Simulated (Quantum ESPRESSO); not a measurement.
# Input and output of a self-consistent single point for Cr2CoO4 (Fd-3m, 14 atoms in the cell) (Quantum ESPRESSO)

Method: PBEsol+U, PseudoDojo standard norm-conserving (PBESOL) pseudopotentials (plane waves; Quantum ESPRESSO).

Input:

```fortran
&CONTROL
  calculation = 'scf'
  prefix = 'cr2coo4'
  outdir = './tmp/'
  pseudo_dir = './'
  verbosity = 'high'
  tprnfor = .true.
  tstress = .true.
/
&SYSTEM
  ibrav = 2
  celldm(1) = 15.75011136
  nat = 14
  ntyp = 3
  ecutwfc = 100
  occupations = 'smearing'
  smearing = 'fermi-dirac'
  degauss = 0.0073499
  nspin = 2
  starting_magnetization(1) = 0.176
  starting_magnetization(2) = 0.214
/
&ELECTRONS
  conv_thr = 1.0d-9
  mixing_beta = 0.3
/
ATOMIC_SPECIES
Co    58.9332  Co.upf
Cr    51.9961  Cr.upf
O     15.9990  O.upf
ATOMIC_POSITIONS {angstrom}
Co   -6.25095000    6.25095000    6.25095000
Co   -4.16730000    4.16730000    4.16730000
Cr   -1.04182500    1.04182500    1.04182500
Cr   -3.12547500    1.04182500    3.12547500
Cr   -3.12547500    3.12547500    1.04182500
Cr   -1.04182500    3.12547500    3.12547500
O    -7.38445560    7.38445560    7.38445560
O    -5.30080560    3.03379440    5.30080560
O    -5.11744440    5.11744440    7.38445560
O    -3.03379440    5.30080560    5.30080560
O    -5.11744440    7.38445560    5.11744440
O    -3.03379440    3.03379440    3.03379440
O    -7.38445560    5.11744440    5.11744440
O    -5.30080560    5.30080560    3.03379440
K_POINTS {automatic}
3 3 3  0 0 0
HUBBARD {ortho-atomic}
U Co-3d 3.32
U Cr-3d 3.7
```

The program printed (abridged):

```
     G-vector sticks info
     --------------------
     sticks:   dense  smooth     PW     G-vecs:    dense   smooth      PW
     Sum        3427    3427    925               131955   131955   18499

     bravais-lattice index     =            2
     lattice parameter (alat)  =      15.7501  a.u.
     unit-cell volume          =     976.7668 (a.u.)^3
     number of atoms/cell      =           14
     number of atomic types    =            3
     number of electrons       =       138.00
     number of Kohn-Sham states=           83
     kinetic-energy cutoff     =     100.0000  Ry
     charge density cutoff     =     400.0000  Ry
     scf convergence threshold =      1.0E-09
     mixing beta               =       0.3000
     number of iterations used =            8  plain     mixing
     Exchange-correlation= PBESOL
                           (   1   4  10   8   0   0   0)
     Hubbard projectors: ortho-atomic
     Hubbard parameters of DFT+U (Dudarev formulation) in eV:
     U(Co-3d) =  3.3200
     U(Cr-3d) =  3.7000

     crystal axes: (cart. coord. in units of alat)
               a(1) = (  -0.500000   0.000000   0.500000 )
               a(2) = (   0.000000   0.500000   0.500000 )
               a(3) = (  -0.500000   0.500000   0.000000 )

     reciprocal axes: (cart. coord. in units 2 pi/alat)
               b(1) = ( -1.000000 -1.000000  1.000000 )
               b(2) = (  1.000000  1.000000  1.000000 )
               b(3) = ( -1.000000  1.000000 -1.000000 )

     ./Co.upf
     Pseudo is Norm-conserving + core correction, Zval = 17.0
     Using radial grid of 1388 points,  6 beta functions with:

     ./Cr.upf
     Pseudo is Norm-conserving + core correction, Zval = 14.0
     Using radial grid of 1638 points,  6 beta functions with:

     ./O.upf
     Pseudo is Norm-conserving + core correction, Zval =  6.0
     Using radial grid of  936 points,  5 beta functions with:

   [... lines left out ...]

     number of k points=     4  Fermi-Dirac smearing, width (Ry)=  0.0073
                       cart. coord. in units 2pi/alat
        k(    1) = (   0.0000000   0.0000000   0.0000000), wk =   0.0370370
        k(    2) = (  -0.3333333   0.3333333  -0.3333333), wk =   0.2962963
        k(    3) = (   0.0000000   0.6666667   0.0000000), wk =   0.2222222
        k(    4) = (   0.6666667  -0.0000000   0.6666667), wk =   0.4444444

     Dense  grid:   131955 G-vectors     FFT dimensions: (  72,  72,  72)

     Initial potential from superposition of free atoms

     starting charge     137.9942, renormalised to     138.0000

     HUBBARD ENERGY =    0.2928  (Ry)

     STARTING HUBBARD OCCUPATIONS:

     =================== HUBBARD OCCUPATIONS ===================
     ------------------------ ATOM    1 ------------------------
     Tr[ns(  1)] (up, down, total) =   5.00000  2.00000  7.00000
     Atomic magnetic moment for atom   1 =   3.00000
     SPIN  1
     eigenvalues:
       1.000  1.000  1.000  1.000  1.000
     SPIN  2
     eigenvalues:
       0.400  0.400  0.400  0.400  0.400
   [... 5 blocks of this kind left out ...]

     Number of occupied Hubbard levels =   34.0000

     Atomic wfc used for Hubbard projectors are orthogonalized
     Self-consistent Calculation

     iteration #  1     ecut=   100.00 Ry     beta= 0.30
     Davidson diagonalization with overlap

---- Real-time Memory Report at c_bands before calling an iterative solver
           444 MiB given to the printing process from OS
           408 MiB allocation reported by mallinfo(arena+hblkhd)
------------------
     ethr =  1.00E-02,  avg # of iterations =  2.6

     =================== HUBBARD OCCUPATIONS ===================
     ------------------------ ATOM    1 ------------------------
     Tr[ns(  1)] (up, down, total) =   4.97104  4.34155  9.31258
     Atomic magnetic moment for atom   1 =   0.62949
     SPIN  1
     eigenvalues:
       0.992  0.992  0.992  0.997  0.997
     SPIN  2
     eigenvalues:
       0.787  0.787  0.787  0.990  0.990
   [... 5 blocks of this kind left out ...]

     Number of occupied Hubbard levels =   29.5631

     HUBBARD ENERGY =    0.8550  (Ry)

     total energy              =   -1579.83984653 Ry
     estimated scf accuracy    <      17.42469348 Ry

   [... lines left out ...]
     SPIN  2
     eigenvalues:
       0.106  0.106  0.106  0.991  0.991
   [... 5 blocks of this kind left out ...]

     Number of occupied Hubbard levels =   31.8673

     HUBBARD ENERGY =    0.6459  (Ry)

     Magnetic moment per site  (integrated on atomic sphere of radius R)
     atom   1 (R=0.097)  charge= 14.2136  magn=  2.4537
     atom   2 (R=0.097)  charge= 14.2136  magn=  2.4537
     atom   3 (R=0.099)  charge= 10.9172  magn=  2.5272
     atom   4 (R=0.099)  charge= 10.9172  magn=  2.5272
     atom   5 (R=0.099)  charge= 10.9172  magn=  2.5272
     atom   6 (R=0.099)  charge= 10.9172  magn=  2.5272
     atom   7 (R=0.097)  charge=  5.4614  magn=  0.0016
     atom   8 (R=0.097)  charge=  5.4614  magn=  0.0016
     atom   9 (R=0.097)  charge=  5.4614  magn=  0.0016
     atom  10 (R=0.097)  charge=  5.4614  magn=  0.0016
     atom  11 (R=0.097)  charge=  5.4614  magn=  0.0016
     atom  12 (R=0.097)  charge=  5.4614  magn=  0.0016
     atom  13 (R=0.097)  charge=  5.4614  magn=  0.0016
     atom  14 (R=0.097)  charge=  5.4614  magn=  0.0016
     End of self-consistent calculation

 ------ SPIN UP ------------

          k = 0.0000 0.0000 0.0000 ( 16529 PWs)   bands (ev):

   -84.7082 -84.7067 -61.1682 -61.1459 -61.1459 -61.1459 -48.2094 -48.2094
   -48.2094 -48.2083 -48.2083 -48.2083 -32.8649 -32.7286 -32.7286 -32.7286
   -32.6618 -32.6618 -32.6107 -32.6107 -32.6107 -32.5965 -32.5965 -32.5965
    -7.9694  -6.5913  -6.5810  -6.5810  -6.5810  -6.4260  -6.4260  -6.4260
     2.8572   4.1065   4.1065   4.1065   5.2321   5.3111   5.3111   5.3111
     5.4040   5.4040   5.8646   5.8646   5.8646   5.8775   5.8775   7.0417
     7.0417   7.0417   7.4479   7.4479   8.1764   8.1764   8.1764   8.3796
     8.3796   8.3796   8.5502   8.5502   8.5502   8.7017   8.7017   9.0465
     9.0465   9.5558   9.5843   9.5843   9.5843   9.6855   9.6855   9.6855
    10.2396  10.2396  10.2396  10.2740  10.2740  10.2740  14.6049  14.6049
    14.6049  14.7739  14.7739

     occupation numbers
     1.0000   1.0000   1.0000   1.0000   1.0000   1.0000   1.0000   1.0000
     1.0000   1.0000   1.0000   1.0000   1.0000   1.0000   1.0000   1.0000
     1.0000   1.0000   1.0000   1.0000   1.0000   1.0000   1.0000   1.0000
     1.0000   1.0000   1.0000   1.0000   1.0000   1.0000   1.0000   1.0000
     1.0000   1.0000   1.0000   1.0000   1.0000   1.0000   1.0000   1.0000
     1.0000   1.0000   1.0000   1.0000   1.0000   1.0000   1.0000   1.0000
     1.0000   1.0000   1.0000   1.0000   1.0000   1.0000   1.0000   1.0000
     1.0000   1.0000   1.0000   1.0000   1.0000   1.0000   1.0000   1.0000
     1.0000   1.0000   1.0000   1.0000   1.0000   1.0000   1.0000   1.0000
     1.0000   1.0000   1.0000   1.0000   1.0000   1.0000   0.0000   0.0000
     0.0000   0.0000   0.0000

          k =-0.3333 0.3333-0.3333 ( 16502 PWs)   bands (ev):

   -84.7075 -84.7069 -61.1632 -61.1462 -61.1446 -61.1446 -48.2093 -48.2093
   -48.2093 -48.2084 -48.2083 -48.2083 -32.8356 -32.7241 -32.7151 -32.7151
   -32.6547 -32.6547 -32.6482 -32.6243 -32.6243 -32.6047 -32.6047 -32.5965
    -7.7071  -6.9047  -6.5841  -6.5841  -6.5656  -6.4746  -6.4204  -6.4204
     3.3501   4.4063   4.4806   4.4806   4.6105   5.2454   5.2454   5.4501
   [... lines left out ...]
     the Fermi energy is    12.1633 ev
!    total energy              =   -1585.96007291 Ry
     total magnetization       =    18.00 Bohr mag/cell
     absolute magnetization    =    18.40 Bohr mag/cell
   [... lines left out ...]
     atom    2 type  1   force =    -0.00000000   -0.00000000    0.00000000
     atom    3 type  2   force =    -0.00000000    0.00000000   -0.00000000
     atom    4 type  2   force =     0.00000000    0.00000000    0.00000000
     atom    5 type  2   force =     0.00000000    0.00000000    0.00000000
     atom    6 type  2   force =    -0.00000000   -0.00000000   -0.00000000
     atom    7 type  3   force =    -0.00415778    0.00415778    0.00415778
     atom    8 type  3   force =    -0.00415778   -0.00415778    0.00415778
     atom    9 type  3   force =     0.00415778   -0.00415778    0.00415778
     atom   10 type  3   force =     0.00415778    0.00415778    0.00415778
     atom   11 type  3   force =     0.00415778    0.00415778   -0.00415778
     atom   12 type  3   force =     0.00415778   -0.00415778   -0.00415778
     atom   13 type  3   force =    -0.00415778   -0.00415778   -0.00415778
     atom   14 type  3   force =    -0.00415778    0.00415778   -0.00415778

     Total force =     0.020369     Total SCF correction =     0.000025

          total   stress  (Ry/bohr**3)                   (kbar)     P=       12.76
   0.00008675   0.00000000   0.00000000           12.76        0.00        0.00
   0.00000000   0.00008675  -0.00000000            0.00       12.76       -0.00
   0.00000000  -0.00000000   0.00008675            0.00       -0.00       12.76

   JOB DONE.
```

The run converged in 21 iterations.

The starting cell comes from a database of published, mostly measured structures (it also holds non-ambient and calculated ones), without a prior relaxation at this level. The run is ferromagnetic, with all Co and Cr moments parallel, as typed in the start. The real spinel is ferrimagnetic at low temperature, with Co moments opposed to those of Cr, so the energy, moments and bands here aren't those of its ground state. With U or open f shells several self-consistent states can exist.

Cost on one core of a shared machine: roughly 20 min.
